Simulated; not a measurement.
**How the cohesive energy of A15 V₃Si (cubic form, which distorts at low temperature) moves with the method**

No measured value is used here.

```csv
level (code),value (eV/atom),cell (Å³/atom)
LDA,[?],12.22
PBE,5.65,12.99
PBEsol,6.23,12.56
HSE06,4.36,12.66
PBE0,4.35,12.69
```

**Question.** What belongs in the gaps?

**Answer.** 
- LDA, value (eV/atom): 6.85

LDA, PBE, PBEsol, HSE06, PBE0: symmetry holds this phase in the static calculation, where it need not be a minimum. PBE, PBEsol, HSE06, PBE0: the free atom's electronic state is in doubt. HSE06, PBE0: the run has no spin polarisation, so it can have missed a magnetic state. Each level is taken at its own relaxed cell. Cutoffs and k meshes differ between the levels. The program's density-functional and Hartree–Fock values are scalar-relativistic unless marked +SOC, with PAW data made under PBE.
